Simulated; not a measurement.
## ZrN under a change: 6 layers

The reference is ZrN in the rock salt structure (space group Fm-3m, No. 225; a = 4.5865 Å). Axes: x, y, z lie along the cube axes.

Modification: a free-standing slab of 6 layers (12 atoms, 2 a layer) is cut normal to the z axis, with 15 Å of vacuum and the in-plane cell held at bulk.

Level of theory: r2SCAN, PAW, cutoff 500 eV, no SOC, earlier PAW set. k-mesh 14×14×1 (Γ-centred); smearing 0.05 eV (Fermi–Dirac), for the changed cell.

```json
[
 {"quantity": "layer's space group (with vacuum)", "base": "–", "changed": "P4/nmm (No. 129)", "shift": "–"},
 {"quantity": "shortest interatomic distance", "base": "2.293 Å", "changed": "2.135 Å", "shift": "-0.158 Å"},
 {"quantity": "band gap", "base": "zero", "changed": "zero", "shift": "–"},
 {"quantity": "excess energy per area of both faces (slab less bulk energy over the cell's area: twice a surface energy) (uncertain by up to 0.2 J/m²)", "base": "–", "changed": "3.1 J/m²", "shift": "–"},
 {"quantity": "thickness between the outermost nuclei", "base": "–", "changed": "11.56 Å", "shift": "–"},
 {"quantity": "change of the spacing d12 from its bulk value of 2.293 Å", "base": "–", "changed": "-1.7 %", "shift": "–"},
 {"quantity": "change of the spacing d23 from its bulk value of 2.293 Å", "base": "–", "changed": "+0.3 %", "shift": "–"}
]
```

Cost of the whole job for the changed cell (relaxation, final SCF and bands): roughly 5 core-minutes.

The excess energy carries the mismatch between the slab's and the bulk's meshes. Whether these cells are dynamically stable was not tested. All final runs are without spin polarisation. An odd electron count without spin: ZrN.
